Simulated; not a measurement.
Abridged output:

```
Pseudopotential: Ti, paw, valence charge 12
Pseudopotential: Sc, paw, valence charge 11
Crystal: 8 atoms, lattice volume = 144.910 Å³
Basis set: ecut = 420 eV, 2813 PW (Γ), exchange–correlation on 40×64×144 points (8 copies of the dense FFT grid, shifted against one another)
Bands: 57, of which v1, the nominal top of the filled ones, is band 47 counted from 1 (46 counted from 0)
Symmetry: 8 space group operations
k-points: 162 of 800
Functional: x = pbesol(κ = 0.804, μ = 0.12345679012345678), c = pbesol(β = 0.046)
SCF iter   1: F=—  HF=-19065.748942 eV  |F-HF|=—  |Δ(HF+E_count)|=         —  Δρ=7.44e-3  dr2=8.30e-2  ethr=1.77e-3  ⟨swp⟩=7.7  Hψ=38964  notcnv=0  defer=1
SCF iter   2: F=—  HF=-19065.731858 eV  |F-HF|=—  |Δ(HF+E_count)|=   1.71e-2  Δρ=3.32e-3  dr2=1.86e-2  ethr=8.83e-5  ⟨swp⟩=2.5  Hψ=14399  notcnv=0  defer=1
SCF 1 converged in 8 iterations: F = -19065.728122 eV  dr2 = 6.69e-10
SCF converged after 8 iterations
Free energy (F): -19065.728122 eV
Internal energy: -19065.667096 eV  (E = F + TS)
E sigma→0 (E₀):  -19065.697609 eV
Entropy (-TS):   -0.061025 eV (-7.628 meV/atom)
Fermi energy:    12.655876 eV
--- Forces (eV/Å), atoms counted from 1 ---
  atom   1  Ti     0.00000000     0.00000000    -0.00081972
  atom   2  Ti     0.00000000     0.00000000    -0.00065485
  atom   3  Sc     0.00000000     0.00000000    -0.00055458
  atom   4  Ti     0.00000000     0.00000000    -0.00033647
  atom   5  Sc     0.00000000     0.00000000     0.00055458
  atom   6  Ti     0.00000000     0.00000000     0.00065485
  atom   7  Ti     0.00000000     0.00000000     0.00081972
  atom   8  Ti     0.00000000     0.00000000     0.00033647
--- Stress (GPa, compression-positive) ---
        0.001891       0.000000       0.000000
        0.000000      -0.003009       0.000000
        0.000000       0.000000      -0.003097
  P = ⅓ Tr σ = -0.0014 GPa (-0.014 kbar)
```

What was computed, and what are the main results?

ScTi3, 8 atoms in the cell, with PBEsol (PAW; 420 eV plane waves; no spin-orbit coupling). The last SCF converged to F = -19065.728122 eV, or -2383.2160 eV per atom, at a pressure of 0.00 GPa. The total energy compares only with runs of the same code, potentials and settings.

Each cell is one ordered arrangement of few atoms, which overstates ordering effects compared with a random alloy. No phonon test of stability was made. The final runs are not spin-polarised. The cell was made from Ti by this change: x(Sc) = 0.25, 8 atoms, Pmmn.
